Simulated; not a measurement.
Element substitutions in Nb

Consider Nb in the bcc (W type) structure (space group Im-3m, No. 229; a = 3.303 Å).

Each row replaces one element on all its sites; cell and atoms are relaxed.

The values are results of r2SCAN/PAW, no spin-orbit coupling, not measurements.

```
variant  shortest interatomic distance     density
-------  -----------------------------  ----------
base                           2.860 Å  8.56 g/cm³
Nb → Ag                              ?           ?
Nb → Sc                        3.195 Å  2.97 g/cm³
Nb → Ti                        2.817 Å           ?
```

Task: Some entries are withheld; estimate them.

Result: 
- Nb → Ag, shortest interatomic distance: 2.830 Å
- Nb → Ag, density: 10.27 g/cm³
- Nb → Ti, density: 4.62 g/cm³

Stability against distortions was not tested. Bcc Sc is the high-temperature form of scandium, which is hcp at room temperature. For Ag in this form, whether it has been made was not checked. The final runs are not spin-polarised. Sc has a high density of states at the Fermi level and may be magnetic at this level. This is not the structure that Ag has at room temperature and ambient pressure. This is not the structure that Ti has at room temperature and ambient pressure.
